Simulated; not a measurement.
A structure of InSe on Bi2Se3 (the planes next to the gap being Se below and Se above; layers strained to one cell) off equilibrium:

```
CELL_PARAMETERS angstrom
      4.12556     0.00000     0.00000
     -2.06278     3.57284     0.00000
      0.00000     0.00000    33.88000
ATOMIC_POSITIONS crystal
  Se 0.33333 0.66667 0.26564
  Bi 0.66667 0.33333 0.31582
  Se 0.00000 0.00000 0.37485
  Bi 0.33333 0.66667 0.43388
  Se 0.66667 0.33333 0.48406
  Se 0.00000 0.00000 0.57556
  In 0.66667 0.33333 0.61334
  In 0.66667 0.33333 0.69658
  Se 0.00000 0.00000 0.73436
```

Level of theory: PBE (plane waves to 420 eV, PAW). No spin–orbit coupling. Its k-point mesh 9×9×1, Fermi–Dirac width 0.01 eV. A dipole correction is on.

What forces act on the atoms (eV/Å, in the order given)?


| atom | Fx | Fy | Fz |
|---|---|---|---|
| Se1 | 0.000 | 0.000 | 0.712 |
| Bi2 | 0.000 | 0.000 | -0.569 |
| Se3 | 0.000 | 0.000 | 0.002 |
| Bi4 | 0.000 | 0.000 | 0.531 |
| Se5 | 0.000 | 0.000 | -0.733 |
| Se6 | 0.000 | 0.000 | 0.192 |
| In7 | 0.000 | 0.000 | -0.171 |
| In8 | 0.000 | 0.000 | 0.202 |
| Se9 | 0.000 | 0.000 | -0.166 |
